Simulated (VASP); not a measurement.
# Li2Se: stress against strain

Li2Se (antifluorite, Fm-3m, 17.624 Å³/atom and stress up to 0.23 GPa in the relaxed cell, cube axes along x, y and z) under an equal strain ε along x and y, with z held. PBEsol in VASP (plane waves, PAW), 600 eV, 10×10×10 Γ-centred mesh, Gaussian smearing 0.05 eV; ions are relaxed, or left where forces stay under 0.02 eV/Å, within the symmetry of each cell. Stress is positive for a compressed cell.

Here s stands for strain and y for stress xx.

| strain (%) | stress xx (GPa) |
|---|---|
| -3.00 | ? |
| -1.50 | 1.13 |
| -1.00 | 0.66 |
| -0.50 | 0.21 |
| 0.00 | -0.23 |
| 0.50 | -0.65 |
| 1.00 | -1.05 |
| 1.50 | -1.44 |

Problem. Using a straight line, estimate the missing y at s = -3.00 from the other rows, showing the fit.

Solution. Means: s 0, y -0.196. About the means, the sum of products is -5.9950 and the sum of squares of s is 7.0000; the slope is their ratio. Least squares gives y = -0.196 - 0.8564·s. Residuals (row less fit): 0.041, 0.000, -0.022, -0.034, -0.026, 0.002, 0.041; standard error 0.034 (degrees of freedom: 5). The slope gives the elastic constants C11 + C12 = 86 ± 1 GPa (± standard error of the fit, which holds the terms cut off). At the withheld row, y = -0.196 - 0.8564 × (-3.0) = 2.373 GPa. The calculation gives 2.67 GPa, 0.297 GPa above the prediction (7.2 % of the range of y in the table once this row is filled in). The row lies outside the fitted rows, so this is an extrapolation. From the scatter of the fitted rows alone, a prediction at this place has a standard error of 0.053 GPa, so the miss is 5.6 times that.

A polynomial of degree 2 through the 12 other runs of the series gives 2.65 there, so most of the miss is curvature that the fit leaves out. Rows are the converged runs of the series near zero and its far end, less any whose ions stayed unrelaxed beside relaxed ones; series whose fitted rows scatter by over a few per cent of the range, as at a crossing or softening among them, aren't shown in this form. Most that stay on the fit to the last digits aren't either.
